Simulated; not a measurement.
Given:

```xyz
3
Lattice="3.6628 0.0000 0.0000 -1.8314 3.1721 0.0000 0.0000 0.0000 6.0074" Properties=species:S:1:pos:R:3 pbc="T T T"
Sn     0.0000     0.0000     0.0000
S      0.0000     2.1147     1.4618
S      1.8314     1.0574     4.5456
```

Computed with r2SCAN+D4 with spin-orbit coupling, rigid bands (plane waves, PAW). Geometry: cell and atoms relaxed with r2SCAN+d4.

Question: What conductivity effective mass do dilute holes have at 300 K?

Answer: 3.9 (x), 3.9 (y), 0.58 (z) mₑ.

Question: What conductivity effective mass do dilute electrons have at 300 K?

Answer: 0.38 (x), 0.38 (y), 1.12 (z) mₑ.

Question: And the band gap?

Answer: 1.79 eV at this level; semilocal functionals usually fall short of the measured gap.

Rigid bands, one relaxation time for all states, no polarons. Geometry: cell and atoms relaxed with r2SCAN+D4.
